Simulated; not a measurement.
Structures of equal composition on the (111) surface of diamond (C plane on top): (√3x√3)R30° Ag adatom at H3; (√3x√3)R30° Ag adatom at T4. The slabs share one bottom face, and each structure is named by its start. These are constructed structures in small cells; real faces may alloy, dewet or reconstruct in larger ones, and not all known structures of the face are among them. Slabs of about 9 Å, Fermi-Dirac smearing of 0.025 eV. Bottom of the slabs: H caps. Relaxed from the named starts with such symmetry as they have, on meshes of like density; energies extrapolated to zero smearing; spin only where a row says so; no spin-orbit coupling, no U. Brackets mark spin-polarised runs, whose order is one that fits the cell. Where a second, spin-polarised start was run, the lower counts.

Calculation: r2SCAN, at the PBE geometry (plane waves to 500 eV, PAW).

Task: Put the candidates in order of energy per 1x1 cell, lowest first, for r2SCAN, at the PBE geometry.

Result: (√3x√3)R30° Ag adatom at T4 (0.000 eV, no gap on the mesh), (√3x√3)R30° Ag adatom at H3 (0.041 eV, no gap on the mesh)
